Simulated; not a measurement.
Results of r²SCAN (plane waves, PAW) for C (R-3m, No. 166, 4 atoms in the cell; start mp-2516584; another form than the element's usual one).

Run with plane-wave cutoff 560 eV, 16×16×16 k mesh, Fermi–Dirac smearing 0.01 eV, scalar-relativistic PAW data made under PBE.

Cell (relaxed at this level):

```cif
data_C4
_chemical_formula_sum 'C4'
_space_group_name_H-M_alt 'P 1'
_space_group_IT_number 1
_cell_length_a 7.44202
_cell_length_b 7.44202
_cell_length_c 7.44202
_cell_angle_alpha 18.992
_cell_angle_beta 18.992
_cell_angle_gamma 18.992
loop_
_space_group_symop_operation_xyz
  'x, y, z'
loop_
_atom_site_label
_atom_site_type_symbol
_atom_site_fract_x
_atom_site_fract_y
_atom_site_fract_z
_atom_site_occupancy
C1 C 0.91934 0.91934 0.91934 1
C2 C 0.08066 0.08066 0.08066 1
C3 C 0.25267 0.25267 0.25267 1
C4 C 0.74733 0.74733 0.74733 1
```

Question: Predict the Γ–Γ gap and bulk modulus B0.

Answer: 
* **Γ–Γ gap**: 6.97 eV
* **bulk modulus B0**: 17.8 GPa

Note: the relaxation could not lower the start's symmetry, so the cell can be a saddle point above a distorted one; the bulk modulus is −V dP/dV from two relaxed cells at ±2 % in volume. The crystal is a stack of flat graphene layers, run without a dispersion correction, on which the layer spacing and bulk modulus depend strongly.

A start named mp-… is a Materials Project structure, which need not be a measured phase.
